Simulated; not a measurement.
## Bulk modulus B0 of L1₀ (CuAu-type) CoPt at several levels of theory

No measured value is used here.

```
level (code)            value (GPa)  cell (Å³/atom)
----------------------  -----------  --------------
LDA                    272           12.59
BLYP                   182           14.29
PBE             (withheld)           13.52
PBEsol          (withheld)           12.95
revPBE          (withheld)           13.75
RPBE                   199           13.84
PBE-D3(BJ)             239           13.10
PBE-D4                 236           13.16
PBEsol-D3(BJ)          272           12.59
rVV10                  207           13.85
r²SCAN                 227           13.36
```

### Question
Fill in the missing entries.

### Answer

- PBE, value (GPa): 217
- PBEsol, value (GPa): 250
- revPBE, value (GPa): 204

Spin-polarised runs: LDA (parallel moments), BLYP (parallel moments), PBE (parallel moments), PBEsol (parallel moments), revPBE (parallel moments), RPBE (parallel moments), PBE-D3(BJ) (parallel moments), PBE-D4 (parallel moments), PBEsol-D3(BJ) (parallel moments), rVV10 (parallel moments), r²SCAN (parallel moments). Density-functional levels without +SOC have no spin–orbit coupling. Each level is taken at its own relaxed cell. Cutoffs differ between the levels. The program's density-functional and Hartree–Fock values are scalar-relativistic unless marked +SOC, with PAW data made under PBE.
